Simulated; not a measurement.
A structure of GaS on GaS (facing atoms over hollows or bridges) off equilibrium:

```xyz
8
Lattice="3.5913 0.0000 0.0000 -1.7957 3.1102 0.0000 0.0000 0.0000 30.5800" Properties=species:S:1:pos:R:3 pbc="T T T"
S      1.7957     1.0367     9.0000
Ga     0.0000     2.0735    10.0900
Ga     0.0000     2.0735    12.5500
S      1.7957     1.0367    13.6400
S      2.3942     1.0367    16.9400
Ga     0.5986     2.0735    18.0300
Ga     0.5986     2.0735    20.4900
S      2.3942     1.0367    21.5800
```

Level of theory: PBE+D3(BJ) (plane waves to 420 eV, PAW). Scalar-relativistic, without spin–orbit coupling. Its k-point mesh 9×9×1, Fermi–Dirac width 0.01 eV. A dipole correction is on.

Problem. What forces act on the atoms (eV/Å, in the order given)?

Solution. 
```csv
atom,Fx,Fy,Fz
S1,-0.001,0.000,-0.018
Ga2,-0.004,0.000,0.086
Ga3,0.004,-0.002,-0.099
S4,-0.065,0.002,-0.126
S5,0.065,0.002,0.126
Ga6,-0.004,-0.002,0.099
Ga7,0.004,0.000,-0.086
S8,0.001,0.000,0.018
```
